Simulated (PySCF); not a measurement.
PySCF 2.14.0, B3LYP/def2-svp: Al(F)(OH)2(MeCN) (CC#N.[OH][Al]([OH])[F]), 12 atoms. The geometry is a generated start, not checked to be a minimum at this level.

task: energy
method: b3lyp
basis: def2-svp
mol.max_memory: 7000 MB
mf.init_guess: minao (default)
mf.DIIS: CDIIS (default)
mf.diis_space: 8 (default)
mf.conv_tol: 1e-09 (default)
mf.grids.level: 3 (default)
basis functions (reference run): 127
grid points (reference run): 152784

```xyz
12

Al     1.6615     0.2873    -0.6361
F      2.0558     1.0860     0.7818
O      2.3755    -1.1804    -0.8705
H      3.0209    -1.8565    -0.9733
O      1.1740     1.2670    -1.8753
H      1.1884     1.9204    -2.5529
C     -2.3264    -0.2434     1.2720
C     -1.1073    -0.2706     0.5344
N     -0.1366    -0.3108    -0.0655
H     -2.5649    -1.2449     1.6289
H     -3.1318     0.1185     0.6333
H     -2.2091     0.4274     2.1232
```
Charge 0, spin multiplicity 1.

The reference run uses exact four-centre integrals. Single runs; times are not shown.

Settings tried, all else as in the reference:
- density fitting, auxbasis = autoaux
- COSX exchange (sgx_fit, pjs) with fitted J, mf.with_df.grids_level_i = 1, mf.with_df.grids_level_f = 2 (default)
- COSX exchange (sgx_fit, pjs) with fitted J, mf.with_df.grids_level_i = 1, mf.with_df.grids_level_f = 1
- COSX exchange (sgx_fit, pjs) with fitted J, mf.with_df.grids_level_i = 1, mf.with_df.grids_level_f = 4
- COSX exchange (sgx_fit, pjs) with fitted J, mf.with_df.grids_level_i = 1, mf.with_df.grids_level_f = 3
- density fitting, auxbasis = def2-universal-jfit
- density fitting of J alone, exact K
- density fitting

### Question
Sort the settings: which keep to the reference within 1.0 meV/atom in energy, and which don't?

### Answer
Within it: density fitting, auxbasis = autoaux; density fitting; COSX exchange (sgx_fit, pjs) with fitted J, mf.with_df.grids_level_i = 1, mf.with_df.grids_level_f = 2 (default); COSX exchange (sgx_fit, pjs) with fitted J, mf.with_df.grids_level_i = 1, mf.with_df.grids_level_f = 3; COSX exchange (sgx_fit, pjs) with fitted J, mf.with_df.grids_level_i = 1, mf.with_df.grids_level_f = 4; density fitting of J alone, exact K; COSX exchange (sgx_fit, pjs) with fitted J, mf.with_df.grids_level_i = 1, mf.with_df.grids_level_f = 1. Outside: density fitting, auxbasis = def2-universal-jfit.

| setting | energy against the reference |
|---|---|
| density fitting, auxbasis = autoaux | +0.046 meV/atom |
| density fitting | −0.071 meV/atom |
| COSX exchange (sgx_fit, pjs) with fitted J, mf.with_df.grids_level_i = 1, mf.with_df.grids_level_f = 2 (default) | −0.22 meV/atom |
| COSX exchange (sgx_fit, pjs) with fitted J, mf.with_df.grids_level_i = 1, mf.with_df.grids_level_f = 3 | −0.25 meV/atom |
| COSX exchange (sgx_fit, pjs) with fitted J, mf.with_df.grids_level_i = 1, mf.with_df.grids_level_f = 4 | −0.25 meV/atom |
| density fitting of J alone, exact K | −0.25 meV/atom |
| COSX exchange (sgx_fit, pjs) with fitted J, mf.with_df.grids_level_i = 1, mf.with_df.grids_level_f = 1 | −0.43 meV/atom |
| density fitting, auxbasis = def2-universal-jfit | +450 meV/atom |

Total energies are compared; such shifts often cancel in part in energy differences. sgx_fit (COSX, pjs=True) fits J as well, so its difference is the sum of the grid's shift in exchange and the fit's in Coulomb. def2-universal-jfit is made for Coulomb alone and misses functions that exchange needs. Also tried and not ranked: density fitting, auxbasis = def2-universal-jkfit (same energy as a listed run). The tolerance is a choice made for this comparison.
